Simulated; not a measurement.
Partial pair distribution functions of a relaxed model of amorphous Si₂₆O₄₆, broadened by 0.06 Å; density 2.32 g/cm³. Method: PBE, scalar-relativistic without spin-orbit coupling (plane waves to 420 eV, PAW). The usual formal charges leave 12 electrons over, so the level spacing at the Fermi energy parts defect or band states and needn't be the band gap. In the spin-polarised cell the level spacing at the Fermi energy can part levels of unlike spin.

It comes from a melt-quench run on a machine-learned potential (CHGNet), relaxed afterwards by DFT. O atoms were pushed apart under 1.9 Å during the dynamics, to hinder bonds among them. The hot cell started wider than the set density and was brought back towards it in steps. It is the lowest in DFT energy of 2 quenches. It is a model cell: composition and starting density were chosen by hand, and all elements were melted together. No dispersion term was used. Its density was set to 2.32 g/cm³ and ended there. Cooling (nominally 590 K/ps over its main leg) ran many orders faster than in experiment, which tends to leave more defects and strain. One small periodic cell is one sample of the glass; other quenches scatter about these values. The volume was held where the preparation left it, at a PBE pressure of 0.0 GPa. Stress components on the final sampling reach 1.4 GPa.

| r (Å) | g Si-O | g Si-Si | g O-O |
|---|---|---|---|
| 1.40 | 0.01 | 0.00 | 0.00 |
| 1.50 | 1.32 | 0.00 | 0.00 |
| 1.60 | 12.75 | 0.00 | 0.00 |
| 1.70 | 9.34 | 0.00 | 0.00 |
| 1.80 | 0.53 | 0.00 | 0.00 |
| 1.90 | 0.00 | 0.00 | 0.00 |
| 2.00 | 0.00 | 0.00 | 0.00 |
| 2.10 | 0.00 | 0.00 | 0.00 |
| 2.20 | 0.00 | 0.05 | 0.00 |
| 2.30 | 0.00 | 0.35 | 0.00 |
| 2.40 | 0.00 | 0.52 | 0.11 |
| 2.50 | 0.00 | 0.62 | 1.43 |
| 2.60 | 0.00 | 0.14 | 4.76 |
| 2.70 | 0.00 | 0.15 | 5.49 |
| 2.80 | 0.07 | 1.08 | 2.65 |
| 2.90 | 0.29 | 2.49 | 0.91 |
| 3.00 | 0.46 | 2.81 | 0.44 |
| 3.10 | 0.55 | 2.86 | 0.53 |
| 3.20 | 0.68 | 2.43 | 0.49 |
| 3.30 | 0.84 | 0.55 | 0.64 |
| 3.40 | 1.08 | 0.27 | 0.48 |
| 3.50 | 1.27 | 0.22 | 0.62 |
| 3.60 | 1.56 | 0.36 | 0.57 |
| 3.70 | 1.53 | 0.31 | 0.77 |
| 3.80 | 1.38 | 0.54 | 0.86 |
| 3.90 | 1.50 | 0.83 | 0.78 |
| 4.00 | 1.48 | 0.88 | 0.73 |
| 4.10 | 1.60 | 0.96 | 0.46 |
| 4.20 | 1.79 | 1.02 | 0.51 |
| 4.30 | 1.41 | 1.19 | 0.61 |
| 4.40 | 0.99 | 1.21 | 0.81 |
| 4.50 | 0.66 | 1.22 | 1.14 |
| 4.60 | 0.63 | 1.45 | 1.42 |
| 4.70 | 0.68 | 1.09 | 1.24 |
| 4.80 | 0.74 | 0.93 | 1.32 |
| 4.90 | 0.76 | 1.11 | 1.32 |
| 5.00 | 0.78 | 1.27 | 1.31 |
| 5.10 | 0.82 | 0.86 | 1.38 |

Within 1.90 Å each Si has 3.54 O neighbours on average.
